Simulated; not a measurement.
**ZnF2: response to strain**

Base system: ZnF2 in the rutile structure (space group P4_2/mnm, No. 136).

```yaml
crystal:
  lattice:
    - [4.80114, 0.00000, 0.00000]
    - [0.00000, 4.80114, 0.00000]
    - [0.00000, 0.00000, 3.17490]
  atoms:
    - { symbol: Zn, position: [0.00000, 0.00000, 0.00000] }
    - { symbol: Zn, position: [0.50000, 0.50000, 0.50000] }
    - { symbol: F, position: [0.30440, 0.30440, 0.00000] }
    - { symbol: F, position: [0.80440, 0.19560, 0.50000] }
    - { symbol: F, position: [0.19560, 0.80440, 0.50000] }
    - { symbol: F, position: [0.69560, 0.69560, 0.00000] }
```

Cartesian axes are those of the cell as printed.

Strains are applied to the cell and any free atomic positions relax; under biaxial strain the out-of-plane vector relaxes too.

Method: PBE, PAW, cutoff 420 eV, no spin-orbit coupling.

```json
[
 {"variant": "base", "smallest direct gap": "3.53 eV", "volume per atom": "12.20 Å³", "band gap": "3.52 eV"},
 {"variant": "biaxial strain +0.60 %, plane normal [001], relaxed out of plane", "smallest direct gap": "3.55 eV", "volume per atom": "12.28 Å³", "band gap": "3.53 eV"},
 {"variant": "biaxial strain +1.20 %, plane normal [001], relaxed out of plane", "smallest direct gap": "3.58 eV", "volume per atom": "12.36 Å³", "band gap": "3.53 eV"},
 {"variant": "biaxial strain +1.80 %, plane normal [001], relaxed out of plane", "smallest direct gap": "3.61 eV", "volume per atom": "12.45 Å³", "band gap": "3.53 eV"},
 {"variant": "biaxial strain +2.40 %, plane normal [001], relaxed out of plane", "smallest direct gap": "3.65 eV", "volume per atom": "12.54 Å³", "band gap": "3.54 eV"},
 {"variant": "biaxial strain +3.00 %, plane normal [001], relaxed out of plane", "smallest direct gap": "3.62 eV", "volume per atom": "12.63 Å³", "band gap": "3.54 eV"}
]
```

No phonon test of stability was made.
